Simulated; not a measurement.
TiN, response to strain

The reference is TiN in the rock salt structure (space group Fm-3m, No. 225; a = 4.247 Å; relaxed with 0.1 eV smearing). Axes: x, y, z lie along the cube axes.

Strains are applied to the cell and any free atomic positions relax.

Method: PBE, no spin-orbit coupling, earlier PAW set.

Candidates:
(a) strain tensor (xx, yy, zz, yz, xz, xy) = (−1.62, +1.87, +1.63, +0.05, −0.31, +0.26) %
(b) uniaxial strain ε_yy = +4.99 %
(c) uniaxial strain ε_xx = +3.85 %

Notes on the quantities. energy relative to the base: free energy F.

Problem. Order them by energy relative to the base, highest first.

Solution. (b) uniaxial strain ε_yy = +4.99 % (+35 meV/atom), (c) uniaxial strain ε_xx = +3.85 % (+22 meV/atom), (a) strain tensor (xx, yy, zz, yz, xz, xy) = (−1.62, +1.87, +1.63, +0.05, −0.31, +0.26) % (+13 meV/atom)

No phonon test of stability was made. All final runs are without spin polarisation. An odd electron count without spin: TiN.
